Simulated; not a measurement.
AlN: response to strain

Start from AlN in the zinc blende structure (space group F-43m, No. 216; a = 4.403 Å). Axes: x, y, z lie along the cube axes.

Strains are applied to the cell and any free atomic positions relax; under biaxial strain the out-of-plane vector relaxes too.

All numbers come from PBE/PAW, scalar-relativistic without spin-orbit coupling.

Candidates:
(a) biaxial strain +2.08 %, plane normal [111], relaxed out of plane
(b) biaxial strain −2.08 %, plane normal [111], relaxed out of plane
(c) biaxial strain +1.25 %, plane normal [111], relaxed out of plane

Base values:

| Item | Result |
|---|---|
| Smallest direct gap | 3.98 eV |

Order them by smallest direct gap, highest first.

(b) biaxial strain −2.08 %, plane normal [111], relaxed out of plane (4.17 eV), (c) biaxial strain +1.25 %, plane normal [111], relaxed out of plane (3.70 eV), (a) biaxial strain +2.08 %, plane normal [111], relaxed out of plane (3.53 eV)

Whether these cells are dynamically stable was not tested. This is not the structure that AlN has at room temperature and ambient pressure.
